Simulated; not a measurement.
Surface energy of the (210) surface of fluorite-type CoSi2 in its 1x1 cell (cut with top plane Co, bottom plane 2 Si), outermost plane spacing 0.60 Å in the ideal cut, worked from total energies, which count from the potentials' own zero.

The numbers are results of PBE (plane waves to 420 eV, PAW), not measurements.

Slab: 27 atoms, Co9Si18, 10.2 Å thick at the start (thin: gaps and levels are the slab's own); k 8x7x1, smearing 0.1 eV, dipole-corrected; all atoms relaxed; held to the part of the start's symmetry that mesh and held atoms allow; no spin (magnetic order not tried), no spin-orbit, no U.

```json
[
 {"quantity": "slab, Co9Si18", "value": "-57584.4926 eV"},
 {"quantity": "bulk cell, CoSi2, on the slab's in-plane mesh", "value": "-6399.1755 eV"},
 {"quantity": "area of one face", "value": "32.121 Å²"}
]
```

What surface energy follows, as the mean over the slab's two faces?

the slab holds N = 9 bulk cells, so E(slab) − N·E(bulk) = 8.086 eV. Divided by 2A = 64.24 Å² this is 125.9 meV/Å², and with 1 eV/Å² = 16.02 J/m², γ = 2.02 J/m².
